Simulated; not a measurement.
We look at the formation energy of MgS (rock salt, Fm-3m) from the elements. Reaction: S (Fddd) + Mg (hcp) → MgS (rock salt). Negative: the products are lower in energy. The value is per atom of the solid.

MgS (rock salt, Fm-3m), 2 atoms in the cell. Conventional cell: a = b = c = 5.1546 Å, α = β = γ = 90.00°.

Method: PAW, neutral cells at 0 K with nuclei at rest, on structures from PBE+D3(BJ). The program runs with its PAW set soft_1. Other levels take these structures. The lattices are those relaxed with PBE+D3(BJ), so at other levels the solids can be strained, which adds to the spread. Larger cells are relaxed from a start prepared with the learned potential CHGNet, on a coarser mesh till forces fall under 0.03 eV/Å, which some starts already meet. A dispersion term (D3(BJ), or D4 for r2SCAN) was computed beside these levels and is taken off wherever the name lacks it. Space groups of crystals are read within 0.01 Å.

Measured enthalpy at 298 K, from tabulated formation enthalpies: -1.79 eV/atom (as tabulated in Zhang and co-workers, 2018, doi:10.1038/s41524-018-0065-z). It holds thermal and zero-point parts that the computed values lack, which would shift all levels alike, taken here as about 0.04 eV/atom at most.

Problem. Give the error of each level (LDA, PBEsol, r2SCAN) against measurement.

Solution. 
```csv
Method,computed (eV/atom),computed less measured
r2SCAN,-1.68,0.11
LDA,-1.54,0.25
PBEsol,-1.49,0.30
```

r2SCAN comes closest here; PBEsol misses by 0.30 eV/atom.
